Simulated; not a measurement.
Antifluorite Na2S, treated with LDA (PAW).

Numerical settings: plane-wave cutoff 520 eV, 10×10×10 k mesh, Fermi–Dirac smearing 0.01 eV, scalar-relativistic PAW data made under PBE.

Cell (relaxed at this level):

```xyz
3
Lattice="0.0000 3.1920 3.1920 3.1920 0.0000 3.1920 3.1920 3.1920 0.0000" Properties=species:S:1:pos:R:3 pbc="T T T"
Na     1.5960     1.5960     1.5960
Na     4.7880     4.7880     4.7880
S      0.0000     0.0000     0.0000
```

### Question
Give the computed bulk modulus B0, band gap and pressure derivative B′ of the bulk modulus.

### Answer

bulk modulus B0: 33.6 GPa
band gap: 2.48 eV (direct)
pressure derivative B′ of the bulk modulus: 4.4

Computed values are for the static lattice.

Computing time: roughly 29 core-seconds.
